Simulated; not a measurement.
Model: rutile SnO2(110), 1x3 cell, 3 trilayers, lowest trilayer fixed; cell 6.8 x 9.7 Å; about 9 Å thick over the host's atoms, 18 atoms held. These are PBE-D3(BJ) (plane waves to 420 eV, PAW) values and carry that method's errors. Sampling: 2x2x1 k points. The slab states were run without spin polarisation. No spin-orbit coupling. A thicker slab, a larger cell or a denser mesh can move such energies by a tenth of an eV or more. No zero-point or entropy terms are included. Each state was relaxed from one prepared geometry.

One Si2Cl6 a cell is brought to rutile SnO2(110). Relaxed result near the molecule:

```csv
atom,x (Å),y (Å),z (Å)
Sn(19),3.374,3.232,9.098
O(36),6.796,6.460,10.452
Si(a0),4.517,3.293,13.281
Si(a1),3.422,3.367,15.350
Cl(a2),2.318,1.663,15.605
Cl(a3),4.826,3.526,16.830
Cl(a4),2.175,4.990,15.386
Cl(a5),2.902,3.205,11.933
Cl(a6),5.640,1.615,13.100
Cl(a7),5.563,5.000,12.971
```

Question: What is the energy change on arrival against the free Si2Cl6 and the slab before, and how much of it is dispersion?

Answer: -0.87 eV (negative: bound); the D3 term gives -0.74 eV of it. Bonds to the surface: Sn(19)-Cl(a5) 2.87 Å. The molecule stays intact on arrival: all its Si-Cl bonds and its Si-Si bond are kept.
